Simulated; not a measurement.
# Rock-salt GaAs (model structure)

The numbers are results of PBE-D3(BJ) (PAW), not measurements.

Numerical settings: plane-wave cutoff 500 eV, 14×14×14 k mesh, Fermi–Dirac smearing 0.05 eV, scalar-relativistic PAW data made under PBE.

Cell (relaxed at this level):

```
CELL_PARAMETERS angstrom
      0.00000     2.65707     2.65707
      2.65707     0.00000     2.65707
      2.65707     2.65707     0.00000
ATOMIC_POSITIONS crystal
  Ga 0.00000 0.00000 0.00000
  As 0.50000 0.50000 0.50000
```

For rock-salt GaAs (model structure), the band gap comes out as zero (no gap).

Note: the relaxation could raise the start's symmetry but not lower it, so the cell can be a saddle point.

Spin–orbit coupling is not included.

Static lattice: no zero-point or thermal effects.

The result took roughly 30 core-seconds.

A model structure was made by putting elements into a prototype or built by hand; it is no filed structure, need not be a known phase, and can be a saddle point held by its symmetry.
